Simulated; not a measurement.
The reference is GaP in the zinc blende structure (space group F-43m, No. 216; a = 5.438 Å).

Levels (PAW): PBEsol (420 eV, no spin-orbit coupling); HSE06 (420 eV, no SOC).

Its gap is 1.45 eV with PBEsol and 2.24 eV with HSE06.

It is then changed as follows: a fraction x = 0.75 of the Ga sites is given to In, ordered in a cell of 8 atoms (starting symmetry Pmm2) and fully relaxed.

With PBEsol the gap becomes 0.72 eV.

**Question.** If the HSE06 correction stayed the same, what would the HSE06 gap be, and what does the HSE06 run give?

**Answer.** A rigid correction of +0.79 eV gives 1.51 eV. The HSE06 run gives 1.62 eV, so the correction itself changes by +0.11 eV.

Single points use the geometry relaxed with PBEsol. The hybrid gap comes from the SCF mesh plus the semilocal run's edge points and a few special points and is an upper bound. Each cell is one ordered arrangement of few atoms, which overstates ordering effects compared with a random alloy. No phonon test of stability was made.
